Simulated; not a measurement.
Start of a relaxation of zinc blende InP, (001) cell, strained to GaP +2.0% (held in plane at the lattice of GaP strained by +2 %):

```
CELL_PARAMETERS angstrom
      3.97177     0.00000     0.00000
      0.00000     3.97177     0.00000
      0.00000     0.00000     6.19214
ATOMIC_POSITIONS crystal
  In 0.00000 0.00000 0.00000
  P  0.50000 0.00000 0.25000
  In 0.50000 0.50000 0.50000
  P  0.00000 0.50000 0.75000
```

Level of theory: PBE (plane waves to 420 eV, PAW). Scalar-relativistic, without spin–orbit coupling. Its k-point mesh 8×8×5, Fermi–Dirac width 0.01 eV.

Held fixed: cell quantities a, b, angles; free forces relaxed under 0.01 eV/Å.

Problem. What does it relax into, and how much energy is released?

Solution. The energy falls by 0.013 eV, and the end has space group I-4m2, which the start had and the run cannot lower.

```
CELL_PARAMETERS angstrom
      3.97177     0.00000     0.00000
      0.00000     3.97177     0.00000
      0.00000     0.00000     6.30836
ATOMIC_POSITIONS crystal
  In 0.00000 0.00000 0.00000
  P  0.50000 0.00000 0.25000
  In 0.50000 0.50000 0.50000
  P  0.00000 0.50000 0.75000
```
